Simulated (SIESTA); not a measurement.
A self-consistent single point of LiBr (Fm-3m, 2 atoms in the cell) with SIESTA.

Method of the run: GGA PBEsol, numerical atomic orbitals TZP, PseudoDojo PBEsol standard norm-conserving potentials (rewritten from UPF to PSML) (SIESTA).

```
LiBr
1.0
    0.00000     2.66524     2.66524
    2.66524     0.00000     2.66524
    2.66524     2.66524     0.00000
Li Br
1 1
Direct
  0.00000   0.00000   0.00000
  0.50000   0.50000   0.50000
```

Reference input (self-consistent single point, DFT, GGA PBE, numerical atomic orbitals TZP, PseudoDojo PBE standard norm-conserving potentials (rewritten from UPF to PSML)): XC.functional = GGA; XC.authors = PBE; potentials = PseudoDojo PBE standard; PAO.BasisSize = TZP; PAO.EnergyShift = 0.01 Ry; MeshCutoff = 300 Ry; kgrid.MonkhorstPack = 9 9 9; OccupationFunction = FD; ElectronicTemperature = 10 K; PAO.Polarization.NonPerturbative = true; MaxSCFIterations = 150; SCF.Mixer.Method = Pulay. This run's input differs from it in these lines:

```diff
@@ -1,2 +1,2 @@
-# files in the folder: Li.psml Br.psml (PseudoDojo PBE standard)
+# files in the folder: Li.psml Br.psml (PseudoDojo PBEsol standard)
 SystemName  LiBr
@@ -23,3 +23,3 @@
 XC.functional                GGA
-XC.authors                   PBE
+XC.authors                   PBEsol
 PAO.BasisSize                TZP
```

Output, abridged:

```
        iscf     Eharris(eV)        E_KS(eV)     FreeEng(eV)     dDmax    Ef(eV) dHmax(eV)
   scf:    1     -624.404061     -625.056235     -625.056235  1.033525 -3.317263  1.021230
   scf:    2     -625.110287     -625.085076     -625.085076  0.055145 -3.348784  0.554981
   scf:    3     -625.105479     -625.097820     -625.097820  0.061311 -3.418732  0.113618
   scf:    4     -625.097934     -625.097884     -625.097884  0.008455 -3.515118  0.008820
   scf:    5     -625.097884     -625.097886     -625.097886  0.001344 -3.511237  0.003724
   scf:    6     -625.097887     -625.097886     -625.097886  0.000344 -3.510165  0.000019
   scf:    7     -625.097886     -625.097886     -625.097886  0.000007 -3.510176  0.000036
SCF Convergence by DM+H criterion
max |DM_out - DM_in|         :     0.0000065841
max |H_out - H_in|      (eV) :     0.0000361950
SCF cycle converged after 7 iterations

Using DM_out to compute the final energy and forces

siesta: E_KS(eV) =             -625.0979

siesta: E_KS - E_eggbox =      -625.0979

siesta: Atomic forces (eV/Ang):
     1    0.000000   -0.000000    0.000000
     2    0.000000    0.000000    0.000000
   Tot    0.000000   -0.000000    0.000000
   Max    0.000000
   Res    0.000000    sqrt( Sum f_i^2 / 3N )
   Max    0.000000    constrained

Stress tensor Voigt[x,y,z,yz,xz,xy] (kbar):      -15.32      -15.32      -15.32       -0.14       -0.14       -0.14
(Free)E + p*V (eV/cell)     -624.7357
Target enthalpy (eV/cell)     -625.0979

siesta: Program's energy decomposition (eV):
siesta: FreeEng =      -625.097886

   [... lines left out ...]
siesta:    -0.009565   -0.000087   -0.000087
siesta:    -0.000087   -0.009565   -0.000087
siesta:    -0.000087   -0.000087   -0.009565

siesta: Cell volume =         37.865130 Ang**3

siesta: Pressure (static):
siesta:                Solid            Molecule  Units
siesta:           0.00010417          0.00010417  Ry/Bohr**3
siesta:           0.00956476          0.00956476  eV/Ang**3
siesta:          15.32443727         15.32443727  kBar
```

The run converged in 7 iterations. Against the reference run the pressure goes from 3.27 to 1.53 GPa and the gap on the mesh goes from 5.512 to 5.349 eV.

The starting cell comes from a database of computed structures (which also holds hypothetical and non-ambient phases and stackings), without a prior relaxation at this level. Its lattice was rescaled by a random factor within 2.5 % of one. Values carry the incompleteness of an atom-centred basis.
